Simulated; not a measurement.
The parent structure is PbI₂ in the CdI2 type structure (space group P-3m1, No. 164).

```
PbI2
1.0
    4.55992     0.00000     0.00000
   -2.27996     3.94900     0.00000
    0.00000     0.00000     7.05391
Pb I
1 2
Cartesian
  0.00000   0.00000   0.00000
  0.00000   2.63267   1.88139
  2.27996   1.31633   5.17253
```

Cartesian axes are those of the cell as printed.

Calculations: plane-wave PAW DFT at the r2SCAN+rVV10 level (unnamed code 500 eV), no spin-orbit coupling.

Perturbation: every lattice vector is stretched by 0.82 %; the atoms relax in the strained cell.

Q: Predict the stress tensor and what it implies for the stiffness.

A: Stress of the strained cell less that of the base (GPa, compression positive):
```
  -0.35    0.00    0.00
   0.00   -0.35    0.00
   0.00    0.00   -0.27
```

Then B = −ΔP/(ΔV/V₀) with ΔV/V₀ = 0.0248 gives secant stiffness values (nonlinear terms included at this strain): B (at held cell shape, above the free-shape value) ≈ 13 GPa.

Stability against distortions was not tested.
